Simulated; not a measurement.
## Sensitivity of a calculation on K2SnHgTe4 (P1, 8 atoms in the cell) to its settings

```
K2SnHgTe4
1.0
   -4.39353     4.39353     3.73584
    4.39353    -4.39353     3.73584
    4.39353     4.39353    -3.73584
K Sn Hg Te
2 1 1 4
Direct
  0.50495   0.99755   0.50455
  0.00379   0.49909   0.49562
  0.99213   0.99425   0.99957
  0.50223   0.50021   0.99575
  0.58327   0.93852   0.01738
  0.05864   0.05000   0.65313
  0.91617   0.58018   0.98071
  0.43882   0.44021   0.35328
```

Base run A: HSE06, default PAW files made with PBE, self-consistent single point.

Its settings: basis.ecutwfc = 420 eV; kpoints.mp_grid.grid = 2 2 2; hamiltonian.xc = hse06; hamiltonian.pseudopotentials = {kind: paw} (the program's default PAW files); scf.occupations.method = fixed.

The starting cell comes from a database of computed structures (which also holds hypothetical and non-ambient phases and stackings), without a prior relaxation at this level. Its atoms were displaced at random from the sites of space group no. 121. Spin-orbit coupling is off. The program's pressure includes its estimate of the finite-basis (Pulay) stress.

ΔF is the free energy per atom less that of run A. A dash stands where there is no value to compare (another energy zero or no entropy term, no result, no spin, no clean gap, or a mesh too coarse for one). Total energies depend on the potentials, the functional and any Hubbard or dispersion term, so they are compared only between runs that share all of them.

Runs D sample the zone with one or two k-points, far too few for so small a cell.

Run A gave: pressure (GPa) -0.73; largest force (eV/Å) 0.982; gap on the mesh (eV) 1.015; k-points 8.

Runs:
- B: hamiltonian.xc: hse06 → pbesol [PBEsol]
- C: hamiltonian.xc: hse06 → pbe0 [PBE0]
- D: kpoints.mp_grid.grid: 2 2 2 → 1 1 1
- E: kpoints.mp_grid.grid: 2 2 2 → 3 3 2
- F: scf.convergence.dr2_threshold: default (1e-07 eV) → 1e-12 eV
- G: scf.mixing.preconditioner: default (the program chose none) → kerker
- H: scf.mixing.algorithm: default (the program chose MSR1) → msr1
- I: scf.mixing.algorithm: default (the program chose MSR1) → broyden; scf.mixing.beta: default → 0.7

### Question
What does run D change against A?

### Answer
The free energy drops by 133 meV/atom, the pressure goes from -0.73 to -1.29 GPa, the largest force goes from 0.982 to 1.116 eV/Å and the gap on the mesh goes from 1.015 to 2.113 eV.

### Question
What does run C change against A?

### Answer
The pressure hardly changes (-0.73 to -0.82 GPa), the largest force goes from 0.982 to 1.011 eV/Å and the gap on the mesh goes from 1.015 to 1.668 eV.

```
run  ΔF (meV/atom)  pressure (GPa)  largest force (eV/Å)  gap on the mesh (eV)  k-points
---  -------------  --------------  --------------------  --------------------  --------
A             0.00           -0.73                 0.982                 1.015         8
B                –           -1.43                 0.796                 0.375         8
C                –           -0.82                 1.011                 1.668         8
D           -133.2           -1.29                 1.116                 2.113         1
E            -0.56           -0.72                 1.052                 1.306        10
F             0.00           -0.73                 0.982                 1.015         8
G             0.00           -0.73                 0.982                 1.015         8
H             0.00           -0.73                 0.982                 1.015         8
I             0.00           -0.73                 0.982                 1.015         8
```

Keys are those of the program.
